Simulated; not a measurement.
We look at the formation energy of the neutral Fe_i in Si (diamond, Fd-3m). Reaction: 216 Si (diamond) + Fe (bcc) → cell A.

Cell A: a supercell of 216 sites of Si (diamond, Fd-3m) with Fe off the lattice sites (10 Si at 2.41–2.73 Å); spin state with PBE: net moment 2.0 μB a cell, k-point mesh 1×1×1.
```yaml
crystal:
  lattice:
    - [16.40997, 0.00000, 0.00000]
    - [0.00000, 16.40997, 0.00000]
    - [0.00000, 0.00000, 16.40997]
  atoms:
    - { symbol: Si, position: [0.99998, 0.99998, 0.99998] }
    - { symbol: Si, position: [0.08333, 0.08333, 0.08333] }
    - { symbol: Si, position: [0.99998, 0.16668, 0.16668] }
    - { symbol: Si, position: [0.08335, 0.25001, 0.25001] }
    - { symbol: Si, position: [0.16668, 0.99998, 0.16668] }
    - { symbol: Si, position: [0.25001, 0.08335, 0.25001] }
    - { symbol: Si, position: [0.16668, 0.16668, 0.99998] }
    - { symbol: Si, position: [0.25001, 0.25001, 0.08335] }
    - { symbol: Si, position: [0.00001, 0.00001, 0.33340] }
    - { symbol: Si, position: [0.08333, 0.08333, 0.41670] }
    - { symbol: Si, position: [0.00002, 0.16665, 0.50007] }
    - { symbol: Si, position: [0.08333, 0.25009, 0.58333] }
    - { symbol: Si, position: [0.16665, 0.00002, 0.50007] }
    - { symbol: Si, position: [0.25009, 0.08333, 0.58333] }
    - { symbol: Si, position: [0.16666, 0.16666, 0.33340] }
    - { symbol: Si, position: [0.24996, 0.24996, 0.41672] }
    - { symbol: Si, position: [0.00002, 0.00002, 0.66659] }
    - { symbol: Si, position: [0.08333, 0.08333, 0.74997] }
    - { symbol: Si, position: [0.00001, 0.16666, 0.83327] }
    - { symbol: Si, position: [0.08331, 0.25001, 0.91666] }
    - { symbol: Si, position: [0.16666, 0.00001, 0.83327] }
    - { symbol: Si, position: [0.25001, 0.08331, 0.91666] }
    - { symbol: Si, position: [0.16665, 0.16665, 0.66659] }
    - { symbol: Si, position: [0.24991, 0.24991, 0.75003] }
    - { symbol: Si, position: [0.00001, 0.33340, 0.00001] }
    - { symbol: Si, position: [0.08333, 0.41670, 0.08333] }
    - { symbol: Si, position: [0.00002, 0.50007, 0.16665] }
    - { symbol: Si, position: [0.08333, 0.58333, 0.25009] }
    - { symbol: Si, position: [0.16666, 0.33340, 0.16666] }
    - { symbol: Si, position: [0.24996, 0.41672, 0.24996] }
    - { symbol: Si, position: [0.16665, 0.50007, 0.00002] }
    - { symbol: Si, position: [0.25009, 0.58333, 0.08333] }
    - { symbol: Si, position: [0.00002, 0.33337, 0.33337] }
    - { symbol: Si, position: [0.08324, 0.41672, 0.41672] }
    - { symbol: Si, position: [0.99990, 0.50007, 0.50007] }
    - { symbol: Si, position: [0.08333, 0.58333, 0.58333] }
    - { symbol: Si, position: [0.16668, 0.33345, 0.50000] }
    - { symbol: Si, position: [0.25012, 0.41689, 0.58318] }
    - { symbol: Si, position: [0.16668, 0.50000, 0.33345] }
    - { symbol: Si, position: [0.25012, 0.58318, 0.41689] }
    - { symbol: Si, position: [0.99999, 0.33345, 0.66667] }
    - { symbol: Si, position: [0.08343, 0.41672, 0.74995] }
    - { symbol: Si, position: [0.99999, 0.50000, 0.83322] }
    - { symbol: Si, position: [0.08333, 0.58333, 0.91658] }
    - { symbol: Si, position: [0.16665, 0.33337, 0.83330] }
    - { symbol: Si, position: [0.24991, 0.41664, 0.91675] }
    - { symbol: Si, position: [0.16677, 0.50007, 0.66660] }
    - { symbol: Si, position: [0.25012, 0.58349, 0.74978] }
    - { symbol: Si, position: [0.00002, 0.66659, 0.00002] }
    - { symbol: Si, position: [0.08333, 0.74997, 0.08333] }
    - { symbol: Si, position: [0.00001, 0.83327, 0.16666] }
    - { symbol: Si, position: [0.08331, 0.91666, 0.25001] }
    - { symbol: Si, position: [0.16665, 0.66659, 0.16665] }
    - { symbol: Si, position: [0.24991, 0.75003, 0.24991] }
    - { symbol: Si, position: [0.16666, 0.83327, 0.00001] }
    - { symbol: Si, position: [0.25001, 0.91666, 0.08331] }
    - { symbol: Si, position: [0.99999, 0.66667, 0.33345] }
    - { symbol: Si, position: [0.08343, 0.74995, 0.41672] }
    - { symbol: Si, position: [0.99999, 0.83322, 0.50000] }
    - { symbol: Si, position: [0.08333, 0.91658, 0.58333] }
    - { symbol: Si, position: [0.16677, 0.66660, 0.50007] }
    - { symbol: Si, position: [0.25012, 0.74978, 0.58349] }
    - { symbol: Si, position: [0.16665, 0.83330, 0.33337] }
    - { symbol: Si, position: [0.24991, 0.91675, 0.41664] }
    - { symbol: Si, position: [0.99990, 0.66660, 0.66660] }
    - { symbol: Si, position: [0.08324, 0.74995, 0.74995] }
    - { symbol: Si, position: [0.00002, 0.83330, 0.83330] }
    - { symbol: Si, position: [0.08335, 0.91666, 0.91666] }
    - { symbol: Si, position: [0.16668, 0.66667, 0.83322] }
    - { symbol: Si, position: [0.24996, 0.74994, 0.91670] }
    - { symbol: Si, position: [0.16668, 0.83322, 0.66667] }
    - { symbol: Si, position: [0.24996, 0.91670, 0.74994] }
    - { symbol: Si, position: [0.33340, 0.00001, 0.00001] }
    - { symbol: Si, position: [0.41670, 0.08333, 0.08333] }
    - { symbol: Si, position: [0.33340, 0.16666, 0.16666] }
    - { symbol: Si, position: [0.41672, 0.24996, 0.24996] }
    - { symbol: Si, position: [0.50007, 0.00002, 0.16665] }
    - { symbol: Si, position: [0.58333, 0.08333, 0.25009] }
    - { symbol: Si, position: [0.50007, 0.16665, 0.00002] }
    - { symbol: Si, position: [0.58333, 0.25009, 0.08333] }
    - { symbol: Si, position: [0.33337, 0.00002, 0.33337] }
    - { symbol: Si, position: [0.41672, 0.08324, 0.41672] }
    - { symbol: Si, position: [0.33345, 0.16668, 0.50000] }
    - { symbol: Si, position: [0.41689, 0.25012, 0.58318] }
    - { symbol: Si, position: [0.50007, 0.99990, 0.50007] }
    - { symbol: Si, position: [0.58333, 0.08333, 0.58333] }
    - { symbol: Si, position: [0.50000, 0.16668, 0.33345] }
    - { symbol: Si, position: [0.58318, 0.25012, 0.41689] }
    - { symbol: Si, position: [0.33345, 0.99999, 0.66667] }
    - { symbol: Si, position: [0.41672, 0.08343, 0.74995] }
    - { symbol: Si, position: [0.33337, 0.16665, 0.83330] }
    - { symbol: Si, position: [0.41664, 0.24991, 0.91675] }
    - { symbol: Si, position: [0.50000, 0.99999, 0.83322] }
    - { symbol: Si, position: [0.58333, 0.08333, 0.91658] }
    - { symbol: Si, position: [0.50007, 0.16677, 0.66660] }
    - { symbol: Si, position: [0.58349, 0.25012, 0.74978] }
    - { symbol: Si, position: [0.33337, 0.33337, 0.00002] }
    - { symbol: Si, position: [0.41672, 0.41672, 0.08324] }
    - { symbol: Si, position: [0.33345, 0.50000, 0.16668] }
    - { symbol: Si, position: [0.41689, 0.58318, 0.25012] }
    - { symbol: Si, position: [0.50000, 0.33345, 0.16668] }
    - { symbol: Si, position: [0.58318, 0.41689, 0.25012] }
    - { symbol: Si, position: [0.50007, 0.50007, 0.99990] }
    - { symbol: Si, position: [0.58333, 0.58333, 0.08333] }
    - { symbol: Si, position: [0.33317, 0.33317, 0.33317] }
    - { symbol: Si, position: [0.41640, 0.41640, 0.41640] }
    - { symbol: Si, position: [0.33396, 0.49984, 0.49984] }
    - { symbol: Si, position: [0.41672, 0.58333, 0.58333] }
    - { symbol: Si, position: [0.49984, 0.33396, 0.49984] }
    - { symbol: Si, position: [0.58333, 0.41672, 0.58333] }
    - { symbol: Si, position: [0.49984, 0.49984, 0.33396] }
    - { symbol: Si, position: [0.58333, 0.58333, 0.41672] }
    - { symbol: Si, position: [0.33308, 0.33308, 0.66627] }
    - { symbol: Si, position: [0.41575, 0.41575, 0.75091] }
    - { symbol: Si, position: [0.33308, 0.50040, 0.83358] }
    - { symbol: Si, position: [0.41689, 0.58349, 0.91654] }
    - { symbol: Si, position: [0.50040, 0.33308, 0.83358] }
    - { symbol: Si, position: [0.58349, 0.41689, 0.91654] }
    - { symbol: Si, position: [0.49861, 0.49861, 0.66806] }
    - { symbol: Si, position: [0.58333, 0.58333, 0.74995] }
    - { symbol: Si, position: [0.33345, 0.66667, 0.99999] }
    - { symbol: Si, position: [0.41672, 0.74995, 0.08343] }
    - { symbol: Si, position: [0.33337, 0.83330, 0.16665] }
    - { symbol: Si, position: [0.41664, 0.91675, 0.24991] }
    - { symbol: Si, position: [0.50007, 0.66660, 0.16677] }
    - { symbol: Si, position: [0.58349, 0.74978, 0.25012] }
    - { symbol: Si, position: [0.50000, 0.83322, 0.99999] }
    - { symbol: Si, position: [0.58333, 0.91658, 0.08333] }
    - { symbol: Si, position: [0.33308, 0.66627, 0.33308] }
    - { symbol: Si, position: [0.41575, 0.75091, 0.41575] }
    - { symbol: Si, position: [0.33308, 0.83358, 0.50040] }
    - { symbol: Si, position: [0.41689, 0.91654, 0.58349] }
    - { symbol: Si, position: [0.49861, 0.66806, 0.49861] }
    - { symbol: Si, position: [0.58333, 0.74995, 0.58333] }
    - { symbol: Si, position: [0.50040, 0.83358, 0.33308] }
    - { symbol: Si, position: [0.58349, 0.91654, 0.41689] }
    - { symbol: Si, position: [0.33396, 0.66683, 0.66683] }
    - { symbol: Si, position: [0.41640, 0.75027, 0.75027] }
    - { symbol: Si, position: [0.33317, 0.83350, 0.83350] }
    - { symbol: Si, position: [0.41672, 0.91670, 0.91670] }
    - { symbol: Si, position: [0.49984, 0.66683, 0.83271] }
    - { symbol: Si, position: [0.58318, 0.74978, 0.91654] }
    - { symbol: Si, position: [0.49984, 0.83271, 0.66683] }
    - { symbol: Si, position: [0.58318, 0.91654, 0.74978] }
    - { symbol: Si, position: [0.66659, 0.00002, 0.00002] }
    - { symbol: Si, position: [0.74997, 0.08333, 0.08333] }
    - { symbol: Si, position: [0.66659, 0.16665, 0.16665] }
    - { symbol: Si, position: [0.75003, 0.24991, 0.24991] }
    - { symbol: Si, position: [0.83327, 0.00001, 0.16666] }
    - { symbol: Si, position: [0.91666, 0.08331, 0.25001] }
    - { symbol: Si, position: [0.83327, 0.16666, 0.00001] }
    - { symbol: Si, position: [0.91666, 0.25001, 0.08331] }
    - { symbol: Si, position: [0.66667, 0.99999, 0.33345] }
    - { symbol: Si, position: [0.74995, 0.08343, 0.41672] }
    - { symbol: Si, position: [0.66660, 0.16677, 0.50007] }
    - { symbol: Si, position: [0.74978, 0.25012, 0.58349] }
    - { symbol: Si, position: [0.83322, 0.99999, 0.50000] }
    - { symbol: Si, position: [0.91658, 0.08333, 0.58333] }
    - { symbol: Si, position: [0.83330, 0.16665, 0.33337] }
    - { symbol: Si, position: [0.91675, 0.24991, 0.41664] }
    - { symbol: Si, position: [0.66660, 0.99990, 0.66660] }
    - { symbol: Si, position: [0.74995, 0.08324, 0.74995] }
    - { symbol: Si, position: [0.66667, 0.16668, 0.83322] }
    - { symbol: Si, position: [0.74994, 0.24996, 0.91670] }
    - { symbol: Si, position: [0.83330, 0.00002, 0.83330] }
    - { symbol: Si, position: [0.91666, 0.08335, 0.91666] }
    - { symbol: Si, position: [0.83322, 0.16668, 0.66667] }
    - { symbol: Si, position: [0.91670, 0.24996, 0.74994] }
    - { symbol: Si, position: [0.66667, 0.33345, 0.99999] }
    - { symbol: Si, position: [0.74995, 0.41672, 0.08343] }
    - { symbol: Si, position: [0.66660, 0.50007, 0.16677] }
    - { symbol: Si, position: [0.74978, 0.58349, 0.25012] }
    - { symbol: Si, position: [0.83330, 0.33337, 0.16665] }
    - { symbol: Si, position: [0.91675, 0.41664, 0.24991] }
    - { symbol: Si, position: [0.83322, 0.50000, 0.99999] }
    - { symbol: Si, position: [0.91658, 0.58333, 0.08333] }
    - { symbol: Si, position: [0.66627, 0.33308, 0.33308] }
    - { symbol: Si, position: [0.75091, 0.41575, 0.41575] }
    - { symbol: Si, position: [0.66806, 0.49861, 0.49861] }
    - { symbol: Si, position: [0.74995, 0.58333, 0.58333] }
    - { symbol: Si, position: [0.83358, 0.33308, 0.50040] }
    - { symbol: Si, position: [0.91654, 0.41689, 0.58349] }
    - { symbol: Si, position: [0.83358, 0.50040, 0.33308] }
    - { symbol: Si, position: [0.91654, 0.58349, 0.41689] }
    - { symbol: Si, position: [0.66683, 0.33396, 0.66683] }
    - { symbol: Si, position: [0.75027, 0.41640, 0.75027] }
    - { symbol: Si, position: [0.66683, 0.49984, 0.83271] }
    - { symbol: Si, position: [0.74978, 0.58318, 0.91654] }
    - { symbol: Si, position: [0.83350, 0.33317, 0.83350] }
    - { symbol: Si, position: [0.91670, 0.41672, 0.91670] }
    - { symbol: Si, position: [0.83271, 0.49984, 0.66683] }
    - { symbol: Si, position: [0.91654, 0.58318, 0.74978] }
    - { symbol: Si, position: [0.66660, 0.66660, 0.99990] }
    - { symbol: Si, position: [0.74995, 0.74995, 0.08324] }
    - { symbol: Si, position: [0.66667, 0.83322, 0.16668] }
    - { symbol: Si, position: [0.74994, 0.91670, 0.24996] }
    - { symbol: Si, position: [0.83322, 0.66667, 0.16668] }
    - { symbol: Si, position: [0.91670, 0.74994, 0.24996] }
    - { symbol: Si, position: [0.83330, 0.83330, 0.00002] }
    - { symbol: Si, position: [0.91666, 0.91666, 0.08335] }
    - { symbol: Si, position: [0.66683, 0.66683, 0.33396] }
    - { symbol: Si, position: [0.75027, 0.75027, 0.41640] }
    - { symbol: Si, position: [0.66683, 0.83271, 0.49984] }
    - { symbol: Si, position: [0.74978, 0.91654, 0.58318] }
    - { symbol: Si, position: [0.83271, 0.66683, 0.49984] }
    - { symbol: Si, position: [0.91654, 0.74978, 0.58318] }
    - { symbol: Si, position: [0.83350, 0.83350, 0.33317] }
    - { symbol: Si, position: [0.91670, 0.91670, 0.41672] }
    - { symbol: Si, position: [0.66806, 0.66806, 0.66806] }
    - { symbol: Si, position: [0.75091, 0.75091, 0.75091] }
    - { symbol: Si, position: [0.66627, 0.83358, 0.83358] }
    - { symbol: Si, position: [0.75003, 0.91675, 0.91675] }
    - { symbol: Si, position: [0.83358, 0.66627, 0.83358] }
    - { symbol: Si, position: [0.91675, 0.75003, 0.91675] }
    - { symbol: Si, position: [0.83358, 0.83358, 0.66627] }
    - { symbol: Si, position: [0.91675, 0.91675, 0.75003] }
    - { symbol: Fe, position: [0.58333, 0.58333, 0.58333] }
```

Reference: Si (diamond, Fd-3m), 216 atoms in the cell, the relaxed perfect crystal repeated, atoms not moved again, k-point mesh 1×1×1 on the run's own vectors.

Reference: Fe (bcc, Im-3m), 1 atom in the cell; spin state with PBE: net moment 2.2 μB a cell, k-point mesh 30×30×30 on the run's own vectors. Conventional cell: a = 2.8320 Å, b = 2.8320 Å, c = 2.8320 Å, α = 90.00°, β = 90.00°, γ = 90.00°.

All numbers come from an electronic-structure code, plane waves with PAW, the program's default PAW set, cutoff 420 eV. The structures are at rest with PBE, within the held lattices. Neutral cells; Fermi-Dirac smearing of at most 0.10 eV in the solids, energies taken to zero width. Larger cells are relaxed from a start prepared with the learned potential CHGNet till forces fall under 0.03 eV/Å, which some starts already meet. A dispersion term (D3(BJ), or D4 for r2SCAN) was computed beside these levels and is taken off wherever the name lacks it. Space groups of crystals are read within 0.01 Å. Static lattices, no vibrational contributions. Cells are local rest points, mostly with their start's symmetry. Spin states are those reached from the starting moments, not proven ground states. Values are for these cell sizes. Mesh and cell size may move defect energies by 0.1 eV or more. Cell A has symmetry P-43m within 0.02 Å and got no random move, so less symmetric positions, which may lie lower, weren't tried.

What is the computed value (PBE)?

1.21 eV, for 216 Si (diamond) + Fe (bcc) → cell A.
